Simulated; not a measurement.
Consider the energy of the reaction as written. Reaction: 1/2 cell B → cell A. The sign is products less reactants.

Cell A: a layer of WSe2 (P6₃/mmc), 3 atoms, hexagonal cell of 3.28 Å (9.3 Å²), symmetry P-6m2, 3.4 Å thick under 16 Å of vacuum, in-plane vectors held at the crystal's; planes from bottom to top: Se | W | Se; all atoms within 0.5 Å of the crystal's sites, so no reconstruction; spin state with PBE: run without spin, k-point mesh 10×10×1.
```xyz
3
Lattice="3.2791 0.0000 0.0000 -1.6395 2.8398 0.0000 0.0000 0.0000 19.1453" Properties=species:S:1:pos:R:3 pbc="T T T"
Se     0.0000     1.8932     7.8857
W      0.0000     0.0000     9.5727
Se     0.0000     1.8932    11.2597
```

Cell B: a slab of WSe2 (P6₃/mmc) cut along (0001), 6 atoms, hexagonal cell of 3.28 Å (9.3 Å²), symmetry P-3m1, 9.8 Å thick under 15 Å of vacuum, in-plane vectors held at the crystal's; planes from bottom to top: (Se | W | Se) × 2, in two layers with no bond between them; all atoms within 0.5 Å of the crystal's sites, so no reconstruction; spin state with PBE: run without spin, k-point mesh 10×10×1.
```yaml
crystal:
  lattice:
    - [3.27906, 0.00000, 0.00000]
    - [-1.63953, 2.83975, 0.00000]
    - [0.00000, 0.00000, 25.23828]
  atoms:
    - { symbol: Se, position: [0.33333, 0.66667, 0.30642] }
    - { symbol: W, position: [0.00000, 0.00000, 0.37323] }
    - { symbol: Se, position: [0.33333, 0.66667, 0.44001] }
    - { symbol: Se, position: [0.00000, 0.00000, 0.55999] }
    - { symbol: W, position: [0.33333, 0.66667, 0.62677] }
    - { symbol: Se, position: [0.00000, 0.00000, 0.69358] }
```

Computed with an electronic-structure code (plane waves, PAW), its PAW set soft_1, cutoff 420 eV, 500 eV for r2SCAN. The structures are at rest with PBE+D3(BJ), within the held lattices; other levels are single points on them. HSE06 runs on coarser k-point meshes, mended by the PBE difference between the two meshes. Neutral cells; Fermi-Dirac smearing of at most 0.05 eV in the solids, energies taken to zero width. The lattices are those relaxed with PBE+D3(BJ), so at other levels the solids can be strained, which adds to the spread. A dispersion term (D3(BJ), or D4 for r2SCAN) was computed beside these levels, except PBEsol, which was run without one, and is taken off wherever the name lacks it. No zero-point or thermal terms. Cells are local rest points, mostly with their start's symmetry. Spin-orbit coupling is left out. The d electrons get no Hubbard U. No correction for cell size.

Levels: PBE, PBE+D3(BJ), PBEsol, r2SCAN, r2SCAN+D4, HSE06.

### Question
Do the levels agree on the sign?

### Answer
too close to call: PBE (-0.03), PBEsol (0.02), r2SCAN (0.00), HSE06 (-0.03); uphill: PBE+D3(BJ) (0.17), r2SCAN+D4 (0.09) (values in eV; within 0.05 eV of zero counts as too close to call). The levels span 0.20 eV, from PBE (-0.03) to PBE+D3(BJ) (0.17).

The program is an electronic-structure code.
